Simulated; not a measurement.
Input and output of a self-consistent single point for InSe (P-6m2, 8 atoms in the cell) (unnamed code).

Level of theory: PBE0, default PAW files made with PBE (plane waves; the unnamed code).

```
InSe
1.0
    4.03559     0.00000     0.00000
   -2.01780     3.49493     0.00000
    0.00000     0.00000    17.99971
In Se
4 4
Direct
  0.00000   0.00000   0.57739
  0.00000   0.00000   0.42261
  0.33333   0.66667   0.92261
  0.33333   0.66667   0.07739
  0.66667   0.33333   0.85300
  0.66667   0.33333   0.14700
  0.33333   0.66667   0.64702
  0.33333   0.66667   0.35298
```

Reference input (self-consistent single point, DFT, PBE0, plane waves, default PAW files made with PBE): basis.ecutwfc = 420 eV; kpoints.mp_grid.grid = 4 4 1; hamiltonian.xc = pbe0; hamiltonian.pseudopotentials = {kind: paw} (the program's default PAW files); scf.occupations.method = fixed. This run's input differs from it in these lines:

Unnamed-code input:
```diff
@@ -16,3 +16,3 @@
 basis:
-  ecutwfc: 420.0 eV
+  ecutwfc: 250.0 eV
 kpoints:
```

Output (repeated stretches shortened):

```
   [... inner SCF lines left out ...]
SCF 1 stopped early in 6 iterations: F = -44266.150159 eV  dr2 = 4.26e-5
Functional: x = 0.75 pbe(κ = 0.804, μ = 0.2195149727645171) + 0.25 exact, c = pbe(β = 0.06672455060314922)
Exchange kernel: α = 0.2500, full range, Wigner–Seitz truncation, v(0) = 8737.2588 eV·Å³, q-mesh 4×4×1, nearest image of the exchange supercell L = 16.14 Å, …
SCF 2 stopped early in 8 iterations: F = -44285.154615 eV  dr2 = 5.93e-6
hybrid outer 1: dexx = +4.715e-2 eV, tail = 2.41e-4 eV
   [... lines left out ...]
hybrid outer 2: dexx = +5.309e-6 eV, tail = 1.29e-7 eV, Δε = 2.01e-3 eV (about 7.48e-5 eV left of the loop's levels), ΔF = 1.44e-2 eV/Å (tail 2.43e-3)
Exchange kernel: α = 0.2500, full range, Wigner–Seitz truncation, v(0) = 8737.2588 eV·Å³, q-mesh 4×4×1, nearest image of the exchange supercell L = 16.14 Å, …
SCF 4 converged in 2 iterations: F = -44285.155224 eV  dr2 = 6.39e-10
hybrid outer 3: dexx = +2.801e-9 eV, tail = 1.47e-9 eV, Δε = 5.85e-5 eV (about 1.03e-5 eV left of the loop's levels), ΔF = 5.67e-4 eV/Å (tail 4.51e-4)
the search or the solves at the SCF's close seem to have found levels that the self-consistency loop had missed (the run counts 2) …
hybrid SCF converged: 3 outer / 16 inner (+6 warm-up), last move |dexx| = 2.80e-9 eV, tail = 1.47e-9 eV
Stability not checked (fock_operator)
Free energy (F): -44285.155224 eV
Frozen-core exchange: fock
Internal energy: -44285.155224 eV  (E = F + TS)
E sigma→0 (E₀):  -44285.155224 eV
Fermi energy:    5.242159 eV
--- Forces (eV/Å), atoms counted from 1 ---
   [... lines left out ...]
  atom   8  Se    -0.00000000     0.00000000     0.02433059
--- Stress (GPa, compression-positive) ---
        0.453681       0.000000      -0.000000
        0.000000       0.453681      -0.000000
       -0.000000      -0.000000       0.571250
  P = ⅓ Tr σ = 0.4929 GPa (4.929 kbar)
  The stress holds the Pulay correction. Without it, at fixed plane waves, as pw.x and ABINIT print it: P = -26.9225 GPa
```

The run converged, with 22 iterations in all over 4 SCF loops. Against the reference run the free energy rises by 696 meV/atom, the pressure goes from 0.28 to 0.49 GPa, the largest force goes from 0.060 to 0.147 eV/Å and the gap on the mesh goes from 2.156 to 2.127 eV.

The starting cell comes from a database of computed structures (which also holds hypothetical and non-ambient phases and stackings), without a prior relaxation at this level. Its lattice was rescaled by a random factor within 2.5 % of one. The unnamed code's pressure includes its estimate of the finite-basis (Pulay) stress. Without the estimate this run gives -26.92 GPa. The cutoff lies below the one recommended for these files.

Cost on one core of a shared machine: roughly 80 s.
